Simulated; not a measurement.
## Cs2AgBiBr6, response to strain

Start from Cs$_{2}$AgBiBr$_{6}$ (space group Fm-3m, No. 225).

```
CELL_PARAMETERS angstrom
      0.00000     5.73955     5.73955
      5.73955     0.00000     5.73955
      5.73955     5.73955     0.00000
ATOMIC_POSITIONS crystal
  Bi 0.00000 0.00000 0.00000
  Ag 0.50000 0.50000 0.50000
  Cs 0.25000 0.25000 0.25000
  Cs 0.75000 0.75000 0.75000
  Br 0.25134 0.74866 0.25134
  Br 0.25134 0.74866 0.74866
  Br 0.74866 0.25134 0.74866
  Br 0.74866 0.25134 0.25134
  Br 0.25134 0.25134 0.74866
  Br 0.74866 0.74866 0.25134
```

Cartesian axes are those of the cell as printed.

Strains are applied to the cell and any free atomic positions relax.

Method: PBE (PAW; 420 eV plane waves; no spin-orbit coupling).

```json
[
 {"change": "base", "band gap": "1.33 eV", "smallest direct gap": "2.30 eV", "volume per atom": "37.81 Å³"},
 {"change": "tensor shear ε_xy = +0.80 %", "band gap": "1.32 eV", "smallest direct gap": "2.29 eV", "volume per atom": "37.81 Å³"},
 {"change": "tensor shear ε_xy = +1.20 %", "band gap": "1.31 eV", "smallest direct gap": "2.28 eV", "volume per atom": "37.81 Å³"},
 {"change": "tensor shear ε_xy = +1.60 %", "band gap": "1.31 eV", "smallest direct gap": "2.27 eV", "volume per atom": "37.81 Å³"},
 {"change": "tensor shear ε_xy = +2.00 %", "band gap": "[?]", "smallest direct gap": "[?]", "volume per atom": "37.80 Å³"},
 {"change": "tensor shear ε_xy = +0.40 %", "band gap": "1.32 eV", "smallest direct gap": "2.30 eV", "volume per atom": "37.81 Å³"}
]
```

**Question.** Some entries are withheld; estimate them.

**Answer.** 
- tensor shear ε_xy = +2.00 %, band gap: 1.30 eV
- tensor shear ε_xy = +2.00 %, smallest direct gap: 2.26 eV

Spin-orbit coupling, missing from the scalar runs, can matter with Bi. Semilocal Kohn–Sham gaps tend to fall short of experiment. No phonon test of stability was made.
